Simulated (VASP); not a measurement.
## HgTe: shear stress against shear

HgTe (zinc blende, F-43m, 36.823 Å³/atom and stress up to 0.01 GPa in the relaxed cell, cube axes along x, y and z) under an engineering shear γ in the xy plane. PBE in VASP (plane waves, PAW), 480 eV, 8×8×8 Γ-centred mesh, Methfessel-Paxton smearing 0.10 eV; ions are relaxed, or left where forces stay under 0.02 eV/Å, within the symmetry of each cell. Against the start cell, which lies near the measured one, the relaxed cell differs by 9.3 % in volume; the values below rest on it. Stress is positive for a compressed cell.

Here s stands for strain and y for shear stress.

| strain (%) | shear stress (GPa) |
|---|---|
| 0.00 | 0.00 |
| 0.50 | -0.10 |
| 1.00 | -0.19 |
| 1.50 | -0.28 |
| 3.00 | ? |

The 4 complete rows are fitted with a straight line, y against s. Means: s 0.75000, y -0.143. About the means, the sum of products is -0.23250 and the sum of squares of s is 1.2500; the slope is their ratio. Least squares gives y = -0.003 - 0.1860·s. Residuals (row less fit): 0.003, -0.004, -0.001, 0.002; standard error 0.004 (degrees of freedom: 2). The slope gives the elastic constant C44 = 18.6 ± 0.3 GPa (± standard error of the fit, which holds the terms cut off).

What does the fit predict for y at s = 3.00?

y = -0.003 - 0.1860 × 3.0 = -0.561 GPa. The calculation gives -0.57 GPa, 0.009 GPa below the prediction (1.6 % of the range of y in the table). The row lies outside the fitted rows, so this is an extrapolation. Both the scatter of the fitted rows and this difference lie at the last printed digit, so the difference is no sign of a departure from the straight line.

This level leaves no gap over 0.05 eV at strain 0.00, 0.50, 1.00, 1.50 %. Spin-orbit coupling is left out, which can shift these values for the heavy elements here. Rows are the converged runs of the series near zero and its far end, less any whose ions stayed unrelaxed beside relaxed ones; series whose fitted rows scatter by over a few per cent of the range, as at a crossing or softening among them, aren't shown in this form.
